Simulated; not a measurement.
Response to strain in Pt

Take Pt in the fcc (Cu type) structure (space group Fm-3m, No. 225; a = 3.972 Å; relaxed with 0.1 eV smearing) as the base. Axes: x, y, z lie along the cube axes.

Strains are applied to the cell and any free atomic positions relax; under biaxial strain the out-of-plane vector relaxes too; under stress the whole cell relaxes.

All numbers come from an electronic-structure code, PBE, PAW, cutoff 420 eV, spin-orbit coupling left out, earlier PAW set.

Notes on the quantities. energy relative to the base: free energy F; pressure: mean of the normal stresses, compression positive.

```csv
change,energy relative to the base,pressure,space group,volume per atom
base,0 meV/atom,0.0 GPa,Fm-3m (No. 225),15.66 Å³
"biaxial strain −2.51 %, plane normal [001], relaxed out of plane",+16 meV/atom,4.6 GPa,I4/mmm (No. 139),…
"biaxial strain −2.05 %, plane normal [001], relaxed out of plane",+10 meV/atom,3.6 GPa,I4/mmm (No. 139),15.46 Å³
"biaxial strain −1.74 %, plane normal [001], relaxed out of plane",…,3.0 GPa,I4/mmm (No. 139),15.49 Å³
"biaxial strain −2.26 %, plane normal [110], relaxed out of plane",+12 meV/atom,3.1 GPa,Immm (No. 71),15.51 Å³
isotropic strain −2.08 %,+52 meV/atom,18.5 GPa,Fm-3m (No. 225),14.71 Å³
tensor shear ε_xy = −2.29 %,+7.6 meV/atom,0.5 GPa,Immm (No. 71),15.66 Å³
tensor shear ε_xz = −1.91 %,+5.3 meV/atom,0.4 GPa,Immm (No. 71),15.66 Å³
"uniaxial stress, 0.5 GPa tension along x",+0.1 meV/atom,–,I4/mmm (No. 139),15.68 Å³
"uniaxial stress, 1 GPa tension along x",+0.4 meV/atom,–,I4/mmm (No. 139),15.69 Å³
```

**Question.** What belongs in the blanks?

**Answer.** 
- biaxial strain −2.51 %, plane normal [001], relaxed out of plane, volume per atom: 15.41 Å³
- biaxial strain −1.74 %, plane normal [001], relaxed out of plane, energy relative to the base: +7.3 meV/atom

Beyond what the load breaks, stability against distortions was not tested. All final runs are without spin polarisation.
